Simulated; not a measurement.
The starting structures come from a database of crystals and need not be the phases stable at ambient conditions.

**Evanescent states of Rb$_{3}$YF$_{6}$ (I4/mmm, not sure to be the ambient phase, 10 atoms a cell, 24.8 Å³ an atom) along the normal of (001)**

Computed with r2SCAN (plane waves, PAW).

The gap is the functional's own. No spin-orbit coupling. Mid-gap values are interpolated on the energy grid.

Energies count from the valence-band top; κ is the least over a 4×4 mesh across the current.

```tsv
E (eV)	κ (1/Å)	where
0.14	0.283	Γ
0.41	0.325	Γ
0.68	0.357	Γ
0.94	0.382	Γ
1.22	0.403	Γ
1.49	___	Γ
1.75	___	Γ
2.02	___	Γ
2.29	___	Γ
2.56	___	Γ
2.83	___	Γ
3.10	___	Γ
3.38	___	Γ
3.65	___	Γ
3.92	___	Γ
4.18	___	Γ
4.46	0.415	Γ
4.72	0.385	Γ
5.00	0.343	Γ
5.26	0.287	Γ
5.54	0.203	Γ
```

### Question
Fill in the missing entries.

### Answer

- 1.49, κ (1/Å): 0.420
- 1.75, κ (1/Å): 0.434
- 2.02, κ (1/Å): 0.446
- 2.29, κ (1/Å): 0.455
- 2.56, κ (1/Å): 0.462
- 2.83, κ (1/Å): 0.466
- 3.10, κ (1/Å): 0.467
- 3.38, κ (1/Å): 0.466
- 3.65, κ (1/Å): 0.461
- 3.92, κ (1/Å): 0.452
- 4.18, κ (1/Å): 0.437
